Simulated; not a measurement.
Start from BaO in the rock salt structure (space group Fm-3m, No. 225; a = 5.573 Å). Axes: x, y, z lie along the cube axes.

Calculations: Kohn–Sham DFT with the PBE functional, run with PAW and 420 eV plane waves, scalar-relativistic without spin-orbit coupling.

Strains are applied to the cell and any free atomic positions relax; under biaxial strain the out-of-plane vector relaxes too.

One change was made to it. Results:

| quantity | base | after |
|---|---|---|
| energy relative to the base (free energy F) | 0 meV/atom | +3.0 meV/atom |
| band gap | 2.10 eV | 2.01 eV |
| shortest interatomic distance | 2.787 Å | 2.758 Å |

Name the change that was made.
A. biaxial strain +1.38 %, plane normal [001], relaxed out of plane
B. uniaxial strain ε_zz = +1.41 %
C. isotropic strain +2.21 %

A, biaxial strain +1.38 %, plane normal [001], relaxed out of plane. For comparison, the band gap in the other runs: uniaxial strain ε_zz = +1.41 % gives 2.10 eV; isotropic strain +2.21 % gives 2.28 eV.

No phonon test of stability was made.
